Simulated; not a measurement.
# Effect of biaxial strain −0.50 %, plane normal [001], relaxed out of plane on GaN

The parent structure is GaN in the zinc blende structure (space group F-43m, No. 216; a = 4.5485 Å). Axes: x, y, z lie along the cube axes.

One thing is altered: compressive biaxial strain of 0.50 % in the plane normal to [001], as in epitaxy on a mismatched substrate; the out-of-plane cell vector and the atoms relax.

Calculations: Kohn–Sham DFT with the PBE functional, run with PAW and 420 eV plane waves, no spin-orbit coupling. k-mesh 12×12×12 (Γ-centred); smearing 0.05 eV (Fermi–Dirac).

| quantity | base | changed | shift |
|---|---|---|---|
| volume per atom | 11.76 Å³ | 11.71 Å³ | -0.057 Å³ |
| space group | F-43m (No. 216) | I-4m2 (No. 119) | – |
| shortest interatomic distance | 1.970 Å | 1.966 Å | -0.0032 Å |
| energy relative to the base (free energy F) | 0 meV/atom | +0.5 meV/atom | +0.5 meV/atom |
| pressure (mean of the normal stresses, compression positive) | 0.00 GPa | 0.85 GPa | +0.842 GPa |
| band gap | 1.54 eV | 1.56 eV | +0.02 eV |
| gap character | direct at Γ | direct at Γ | – |
| electron mass | 0.14 mₑ (at Γ) | 0.14 mₑ (at Γ) | – |
| valence-band top at Γ (three highest levels, from the VBM) | 0.00, 0.00, 0.00 eV | 0.00, 0.00, -0.05 eV | – |
| out-of-plane strain | – | +0.52 % | – |
| mean in-plane stress (compression positive) | – | +1.3 GPa | – |

Final structure (turned so that z lies along the plane normal):

```
GaN
1.0
    3.20019     0.00000     0.00000
    0.00000     3.20019     0.00000
    1.60010    -1.60010     2.28598
Ga N
1 1
Cartesian
  0.00000   0.00000   0.00000
  3.20019   1.60010   1.14299
```

Masses are band curvatures over ±0.01 Å⁻¹ around the edge. No phonon test of stability was made. This is not the structure that GaN has at room temperature and ambient pressure. Labels are those of the standard path for the cell's own space group.
